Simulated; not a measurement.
Refining one setting for the (111) slab of KTaO3 (cut from a parent of space group no. 221; 15 atoms in the cell)

```xyz
15
Lattice="5.6880 0.0000 0.0000 2.8440 4.9260 0.0000 0.0000 0.0000 17.7661" Properties=species:S:1:pos:R:3 pbc="T T T"
K      4.5255     1.4922     6.0000
K      4.5255     4.7762     8.3064
K      7.3695     3.1342    10.6129
Ta     7.3695     3.1342     7.1532
Ta     4.5255     1.4922     9.4596
Ta     4.5255     4.7762    11.7661
O      5.9475     3.9552     6.0000
O      3.1035     3.9552     6.0000
O      1.6815     1.4922     6.0000
O      3.1035     2.3132     8.3064
O      5.9475     2.3132     8.3064
O      7.3695     4.7762     8.3064
O      5.9475     0.6712    10.6129
O      3.1035     0.6712    10.6129
O      4.5255     3.1342    10.6129
```

Method: PBE, PAW files (plane waves).

The starting cell comes from a database of computed structures (which also holds hypothetical and non-ambient phases and stackings), without a prior relaxation at this level. The slab is cut from that crystal, and its faces are unrelaxed. Its lattice was rescaled in the plane by a random factor within 2.5 % of one. Spin polarisation is off. The two faces of this cut differ, and no dipole correction was used. In the base run, forces exceed 1 eV/Å.

Held fixed: basis.ecutwfc = 30.9 Ry; kpoints.mp_grid.grid = 5 5 1; hamiltonian.xc = pbe; hamiltonian.pseudopotentials = {kind: paw} (the program's default PAW files); scf.occupations.method = gaussian; scf.occupations.width = 0.0037 Ry.

ΔF is the free energy per atom less that of the last row (28.0).

```
vacuum between outermost atoms (Å)  ΔF (meV/atom)  largest force (eV/Å)  plane waves  iterations
----------------------------------  -------------  --------------------  -----------  ----------
3.0                                        -184.3                 5.751         4805          16
4.0                                         -49.6                 6.285         5361          11
5.0                                         -19.6                 7.454         5915          21
6.0                                         -11.7                 7.691         6507          21
8.0                                          -6.3                 7.790         7619          20
10.0                                         -4.1                 7.811         8669          19
12.0                                         -2.8                 7.818         9791          18
15.0                                        -1.78                 7.823        11445          26
18.0                                        -1.06                 7.825        13099          23
22.0                                        -0.54                 7.827        15369          24
28.0                                         0.00                 7.828        18629          24
```

Energy within 5 meV/atom of the last row: from vacuum between outermost atoms (Å) = 10.0 on; the one before it is off by 6.3 meV/atom.

Left out of this page: 1 run of the series outside the window shown, repeating another row's setting, or not comparable.

Keys are those of the program.
